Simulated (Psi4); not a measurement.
Psi4 1.11, PBE0/def2-svp: Cd(H)(SiH3) ([SiH3][CdH]), 6 atoms. The geometry is a generated start, not checked to be a minimum at this level.

task: gradient
method: pbe0
basis: def2-svp
memory: 7 GB
scf_type: df (default)
guess: auto, which took SAD (default)
diis_max_vecs: 10 (default)
scf_initial_accelerator: adiis (default)
e_convergence: 1e-08 (default)
d_convergence: 1e-08 (default)
effective core potentials: those of the basis set, past Kr
basis functions (reference run): 69
grid points (reference run): 1104299

```xyz
6

Cd    -1.4659    -0.8855    -0.1689
H     -3.0550    -1.5984    -0.4575
Si     0.7204     0.3765     0.1087
H      1.4469     0.1693     1.3807
H      0.5926     1.8514     0.0395
H      1.7610     0.0868    -0.9026
```

The reference run has dft_radial_points = 200, dft_spherical_points = 974, dft_pruning_scheme = none (default); it is not itself proven converged. Each setting ran once; only counts and results are compared.

Settings tried, all else as in the reference:
- dft_radial_points = 99, dft_spherical_points = 590, dft_pruning_scheme = treutler
- dft_radial_points = 35, dft_spherical_points = 110
- dft_radial_points = 75 (default), dft_spherical_points = 302 (default)
- dft_radial_points = 50, dft_spherical_points = 194
- dft_radial_points = 75 (default), dft_spherical_points = 302 (default), dft_pruning_scheme = robust
- dft_radial_points = 99, dft_spherical_points = 590
- dft_radial_points = 75 (default), dft_spherical_points = 302 (default), dft_pruning_scheme = treutler
- dft_radial_points = 25, dft_spherical_points = 50
- dft_radial_points = 150, dft_spherical_points = 770
- dft_radial_points = 75 (default), dft_spherical_points = 434
- dft_radial_points = 99, dft_spherical_points = 590, dft_pruning_scheme = robust

### Question
Which settings reproduce the reference to 0.10 meV/atom in energy, 1.0 meV/Å in forces (largest component)?

### Answer
Within it: dft_radial_points = 150, dft_spherical_points = 770; dft_radial_points = 99, dft_spherical_points = 590; dft_radial_points = 99, dft_spherical_points = 590, dft_pruning_scheme = robust; dft_radial_points = 75 (default), dft_spherical_points = 434; dft_radial_points = 75 (default), dft_spherical_points = 302 (default); dft_radial_points = 75 (default), dft_spherical_points = 302 (default), dft_pruning_scheme = robust. Outside: dft_radial_points = 50, dft_spherical_points = 194; dft_radial_points = 75 (default), dft_spherical_points = 302 (default), dft_pruning_scheme = treutler; dft_radial_points = 99, dft_spherical_points = 590, dft_pruning_scheme = treutler; dft_radial_points = 35, dft_spherical_points = 110; dft_radial_points = 25, dft_spherical_points = 50.

```
setting                                                                                                grid points  energy against the reference  difference in forces (largest component)
-----------------------------------------------------------------------------------------------------  -----------  ----------------------------  ----------------------------------------
the reference                                                                                              1104299                             —                                         —
dft_radial_points = 150, dft_spherical_points = 770                                                         657867          under 0.001 meV/atom                               0.020 meV/Å
dft_radial_points = 99, dft_spherical_points = 590                                                          333543          under 0.001 meV/atom                               0.068 meV/Å
dft_radial_points = 99, dft_spherical_points = 590, dft_pruning_scheme = robust                             251543          under 0.001 meV/atom                               0.070 meV/Å
dft_radial_points = 75 (default), dft_spherical_points = 434                                                187178              −0.0047 meV/atom                                0.32 meV/Å
dft_radial_points = 75 (default), dft_spherical_points = 302 (default)                                      130304              −0.0054 meV/atom                                0.53 meV/Å
dft_radial_points = 75 (default), dft_spherical_points = 302 (default), dft_pruning_scheme = robust          96610              −0.0067 meV/atom                                0.53 meV/Å
dft_radial_points = 50, dft_spherical_points = 194                                                           56540                −0.59 meV/atom                                 5.8 meV/Å
dft_radial_points = 75 (default), dft_spherical_points = 302 (default), dft_pruning_scheme = treutler        82090                +0.12 meV/atom                                 8.7 meV/Å
dft_radial_points = 99, dft_spherical_points = 590, dft_pruning_scheme = treutler                           202463                +0.15 meV/atom                                 8.9 meV/Å
dft_radial_points = 35, dft_spherical_points = 110                                                           22499                 +1.9 meV/atom                                  12 meV/Å
dft_radial_points = 25, dft_spherical_points = 50                                                             7313                  +53 meV/atom                                 250 meV/Å
```

Total energies are compared; such shifts often cancel in part in energy differences. The gradients leave out the derivatives of the grid weights. No test of the SCF solution's stability was run. The tolerance is a choice made for this comparison.
